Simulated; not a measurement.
**Cd(S,Se): Cd$_{8}$S$_{5}$Se$_{3}$**

A 16-atom cell of Cd(S,Se) started in the wurtzite structure, site fractions S 0.625, Se 0.375, short-range order -0.24 in the first shell of the mixed sites (0 is random, a negative value favours unlike neighbours), space group Pm at the end.

The mixing enthalpy is taken against the end members in the wurtzite type, relaxed in the same cell and mesh.

Level of theory: PBE (plane waves to 420 eV, PAW). Scalar-relativistic, without spin–orbit coupling; PBE gaps are too small against experiment. Its k-point mesh 3×4×4, Fermi–Dirac width 0.01 eV.

* **volume per atom**: 27.37 Å³
* **Cd–S bonds**: 2.574 Å on average, from 2.562 to 2.582 (20)
* **Cd–Se bonds**: 2.672 Å on average, from 2.660 to 2.682 (12)
* **mixing enthalpy per site of the mixed sublattice**: 8 meV
* **departure of the mean lattice parameter from Vegard's line**: under 0.15 %, inside the noise of the relaxations
* **PBE gap over the mesh and listed points off it**: 0.84 eV
* **gap bowing from this cell (PBE)**: 0.3 eV

```yaml
crystal:
  lattice:
    - [8.53171, 0.00000, 0.00000]
    - [0.00000, 7.38493, 0.00157]
    - [0.00000, 0.00148, 6.95020]
  atoms:
    - { symbol: Cd, position: [0.99273, 0.33737, 0.00593] }
    - { symbol: Cd, position: [0.50727, 0.33737, 0.00593] }
    - { symbol: Cd, position: [0.25000, 0.82182, 0.98903] }
    - { symbol: Cd, position: [0.75000, 0.83654, 0.98883] }
    - { symbol: Cd, position: [0.25000, 0.17560, 0.49081] }
    - { symbol: Cd, position: [0.75000, 0.17538, 0.50671] }
    - { symbol: Cd, position: [0.50102, 0.65781, 0.50679] }
    - { symbol: Cd, position: [0.99898, 0.65781, 0.50679] }
    - { symbol: S, position: [0.99747, 0.33331, 0.37647] }
    - { symbol: S, position: [0.50253, 0.33331, 0.37647] }
    - { symbol: Se, position: [0.25000, 0.83086, 0.37380] }
    - { symbol: Se, position: [0.75000, 0.83579, 0.37455] }
    - { symbol: Se, position: [0.25000, 0.16911, 0.87616] }
    - { symbol: S, position: [0.75000, 0.16974, 0.87716] }
    - { symbol: S, position: [0.50330, 0.66409, 0.87630] }
    - { symbol: S, position: [0.99670, 0.66409, 0.87630] }
```
